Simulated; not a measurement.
Base system: BaLiF₃ in the cubic perovskite structure (space group Pm-3m, No. 221; a = 3.9585 Å; a cell from a computed database, its experimental status unchecked). Axes: x, y, z lie along the cube axes.

Now apply this change: the cell is compressed by 4.81 % along y with no lateral relaxation, atoms relaxed at fixed cell.

Levels (PAW): PBEsol (420 eV, spin-orbit coupling left out); r2SCAN (500 eV, no spin-orbit coupling).

The geometry is relaxed with PBEsol.

- PBEsol pressure = 45.1 kbar
- PBEsol lowest conduction level above the VBM at special points = Γ 6.38 eV; X 7.97 eV; A 8.22 eV; Z 8.70 eV
- PBEsol gap character = direct at Γ

Question: Predict the pressure, lowest conduction level above the VBM at special points and gap character from r2SCAN.

Answer: The pressure rises by 19.2 kbar to 64.3 kbar; the lowest conduction level above the VBM at special points changes from Γ 6.38 eV; X 7.97 eV; A 8.22 eV; Z 8.70 eV to Γ 7.21 eV; X 8.76 eV; A 9.18 eV; Z 9.50 eV; the gap character is still direct at Γ.

Single points use the geometry relaxed with PBEsol. Their cutoffs differ, which shifts pressures a little. The cells carry an imposed strain or load. No phonon test of stability was made. Many cubic perovskites are stable only at high temperature; tilts and polar distortions were not tested. k-point labels follow each cell's own Brillouin zone.
